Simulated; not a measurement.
## PBE against r2SCAN: IrO2, biaxial strain −0.74 %, plane normal [001], relaxed out of plane

The parent structure is IrO2 in the rutile structure (space group P4_2/mnm, No. 136; a = 4.529 Å, c = 3.180 Å). Axes: x, y, z lie along a, b, c of the conventional cell.

(Cell as relaxed with PBE.)

Levels (PAW): PBE (420 eV, no spin-orbit coupling); r2SCAN (500 eV, without spin-orbit coupling).

Each level relaxes its own structure.

| base | PBE | r2SCAN |
|---|---|---|
| volume per atom | 10.87 Å³ | 10.61 Å³ |
| lattice parameter a | 4.529 Å | 4.488 Å |
| band gap | zero | zero |

Now apply this change: compressive biaxial strain of 0.74 % in the plane normal to [001], as in epitaxy on a mismatched substrate; the out-of-plane cell vector and the atoms relax.

| quantity | PBE | r2SCAN |
|---|---|---|
| pressure (mean of the normal stresses, compression positive) | 2.2 GPa | [?] |
| volume per atom | 10.76 Å³ | [?] |

Q: What does r2SCAN give?

A: 
- pressure (mean of the normal stresses, compression positive), r2SCAN: 2.5 GPa
- volume per atom, r2SCAN: 10.50 Å³

PBE's pressure lies 0.24 GPa below r2SCAN's; PBE's volume per atom lies 0.26 Å³ above r2SCAN's (2.4 %). Neither level is exact; r2SCAN is the comparison here, not a measurement.

Without a gap, meshes like the base's 10×10×15 leave anisotropic stresses uncertain by several tenths of a GPa, and small strain energies with them. Whether these cells are dynamically stable was not tested. No Hubbard U is applied, and correlation can decide whether such a compound is a metal. The final runs are not spin-polarised.
